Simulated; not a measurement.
## AgI: pressure series

The parent structure is AgI in the zinc blende structure (space group F-43m, No. 216).

```xyz
2
Lattice="0.0000 3.3142 3.3142 3.3142 0.0000 3.3142 3.3142 3.3142 0.0000" Properties=species:S:1:pos:R:3 pbc="T T T"
I      4.9712     4.9712     4.9712
Ag     0.0000     0.0000     0.0000
```

Cell and atoms are relaxed at each pressure.

Level of theory: PBE (PAW; 420 eV plane waves; no spin-orbit coupling).

```json
[
 {"pressure (GPa)": "-2", "volume per atom (Å³/atom)": "40.249"},
 {"pressure (GPa)": "-1", "volume per atom (Å³/atom)": "?"},
 {"pressure (GPa)": "0", "volume per atom (Å³/atom)": "36.402"},
 {"pressure (GPa)": "1.8", "volume per atom (Å³/atom)": "34.304"},
 {"pressure (GPa)": "4.2", "volume per atom (Å³/atom)": "32.353"},
 {"pressure (GPa)": "9", "volume per atom (Å³/atom)": "29.751"},
 {"pressure (GPa)": "18", "volume per atom (Å³/atom)": "26.822"},
 {"pressure (GPa)": "30", "volume per atom (Å³/atom)": "24.460"},
 {"pressure (GPa)": "60", "volume per atom (Å³/atom)": "21.176"}
]
```

Problem. Fit the third-order Birch–Murnaghan form P(V) = (3B₀/2)[(V₀/V)^(7/3) − (V₀/V)^(5/3)]·[1 + (3/4)(B₀′ − 4)((V₀/V)^(2/3) − 1)] (squares taken in P) to the rows shown and predict the withheld row.

Solution. Least squares on the printed values gives V₀ = 36.393 Å³/atom, B₀ = 26.2 GPa, B₀′ = 5.3; this predicts 37.980 Å³/atom, and the run gives 37.981 Å³/atom, in agreement.

Load acts through the strain it causes; cell and atoms are relaxed under it. Stability against distortions was not tested. Real AgI turns to the denser rock-salt phase already below 1 GPa; that phase was not computed, and all compressed cells here are hypothetical zinc blende past the real transition.
